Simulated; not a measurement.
**Energy of CdSe (space group No. 15) less that of wurtzite CdSe, by level of theory**

No measured value is used here.

```tsv
level (code)	value (meV/atom)
PBE	142
PBEsol	90
PBE-D3(BJ)	52
```

The No. 15 cell is a hypothetical one, CdSe set in the tenorite (CuO) structure type and relaxed. At all three levels it leaves tenorite's square-planar coordination and ends as a distorted rocksalt structure, with six Se around each Cd. Each level is taken at its own relaxed cell. The program's density-functional and Hartree–Fock values are scalar-relativistic unless marked +SOC, with PAW data made under PBE.

The program is a code for electronic structure.
